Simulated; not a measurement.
## Nb, response to strain

Take Nb in the bcc (W type) structure (space group Im-3m, No. 229; a = 3.2730 Å; relaxed with 0.1 eV smearing) as the base. Axes: x, y, z lie along the cube axes.

Strains are applied to the cell and any free atomic positions relax; under biaxial strain the out-of-plane vector relaxes too.

All numbers come from DFT with PBEsol, PAW potentials and a 420 eV plane-wave cutoff, scalar-relativistic without spin-orbit coupling, earlier PAW set.

Notes on the quantities. energy relative to the base: free energy F; pressure: mean of the normal stresses, compression positive.

| case | energy relative to the base | shortest interatomic distance | pressure | space group |
|---|---|---|---|---|
| base | 0 meV/atom | 2.835 Å | 0.0 GPa | Im-3m (No. 229) |
| biaxial strain −2.34 %, plane normal [111], relaxed out of plane | +6.1 meV/atom | 2.789 Å | 1.6 GPa | R-3m (No. 166) |
| isotropic strain −3.69 % | +134 meV/atom | 2.730 Å | 25.0 GPa | Im-3m (No. 229) |
| isotropic strain −1.37 % | +17 meV/atom | 2.796 Å | 8.1 GPa | Im-3m (No. 229) |
| tensor shear ε_yz = +0.93 % | +0.3 meV/atom | 2.817 Å | 0.0 GPa | Fmmm (No. 69) |

Whether these cells are dynamically stable was not tested. The base started in P-1 and relaxed to Im-3m at this level. The final runs are not spin-polarised.
